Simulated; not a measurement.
A computed series for LaFeAsO: pressure series

The reference is LaFeAsO (space group P4/nmm, No. 129; a = 3.966 Å, c = 8.476 Å; non-magnetic).

Cell and atoms are relaxed at each pressure.

Computed with plane-wave PAW DFT at the PBEsol level (unnamed code 420 eV), no spin-orbit coupling.

Candidates:
(a) pressure 5 GPa
(b) pressure 3 GPa
(c) pressure 10 GPa
(d) pressure 0.7 GPa

For the base:

```
Item       Result
---------  ------
c/a ratio   2.137
```

Question: Order them by c/a ratio, lowest first.

Answer: (c) pressure 10 GPa (2.066), (a) pressure 5 GPa (2.100), (b) pressure 3 GPa (2.115), (d) pressure 0.7 GPa (2.132)

Load acts through the strain it causes; cell and atoms are relaxed under it. No phonon test of stability was made. No other phases were tried under pressure. Starting moments died away, wholly or in part, for the base; another magnetic solution may exist. No Hubbard U is applied and the magnetic state is the run's own (LaFeAsO not spin-polarised; LaFeAsO non-magnetic); small cells can't hold the antiferromagnetic order that many such compounds have, so gaps and moments can be off. The base started in P2_1/c and relaxed to P4/nmm at this level. All final runs are without spin polarisation.
